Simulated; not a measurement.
**BN: x(Al) = 0.25, 8 atoms, P-4m2**

Start from BN in the zinc blende structure (space group F-43m, No. 216; a = 3.6247 Å).

The other end (x = 1) is AlN in the zinc blende structure (space group F-43m, No. 216): 10.67 Å³/atom, gap 3.31 eV; this end may not be an ambient phase.

Now apply this change: Al replaces 25.0 % of the B, ordered in a cell of 8 atoms (starting symmetry P-4m2) and fully relaxed.

Calculations: PBE (PAW; 420 eV plane waves; spin-orbit coupling left out). k-mesh 12×12×5 (Γ-centred); smearing 0.05 eV (Fermi–Dirac), for the changed cell.

```tsv
quantity	base	changed	shift
volume per atom	5.95 Å³	7.01 Å³	+1.06 Å³
density	3.46 g/cm³	3.42 g/cm³	-0.04 g/cm³
shortest interatomic distance	157.0 pm	160.2 pm	+3.2 pm
band gap	4.46 eV	3.31 eV	-1.15 eV
gap character (in this cell's own zone, which can be folded)	–	indirect, Γ → M	–
valence-band top at Γ (three highest levels, from the VBM)	0.00, 0.00, 0.00 eV	0.00, 0.00, -0.30 eV	–
mixing energy	–	+0.231 eV/atom	–
deviation of the volume from the linear (Vegard-type) interpolation	–	-1.7 %	–
bowing parameter b of this ordering, from Eg = [1−x] Eg[0] + x Eg[1] − b x [1−x]	–	4.6 eV	–
mean first-shell distances	–	B–N 1.607 Å (end compound 1.570 Å), Al–N 1.828 Å (end compound 1.907 Å)	–
```

Each cell is one ordered arrangement of few atoms, which overstates ordering effects compared with a random alloy. No phonon test of stability was made. This is not the structure that AlN has at room temperature and ambient pressure. k-point labels follow each cell's own Brillouin zone.
